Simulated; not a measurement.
Al (fcc), Σ27 (115) [1-10] symmetric tilt. One Cu atom replaces one Al atom in a bicrystal of 44 atoms (one solute to 42 Å² of one boundary, a high coverage); atoms relaxed, cell held. Energies count from the site farthest from both boundaries, which lies only 4.1 Å away; negative means that the solute is drawn to the site. The cell is neutral. k-points: Γ-centred 2×11×2 mesh; occupations: Fermi-Dirac, 0.10 eV; spin polarisation not allowed. No spin-orbit coupling.

Sites tried, by distance from the nearest boundary plane (Å): 0.14, 0.14, 1.22, 1.22.

Task: Does Cu segregate by PBE run with an electronic-structure code, and with what energy at each site?

Result: 0.14 Å: 0.06 eV; 0.14 Å: 0.06 eV; 1.22 Å: 0.59 eV; 1.22 Å: 0.59 eV. No site tried binds it by more than 0.05 eV.
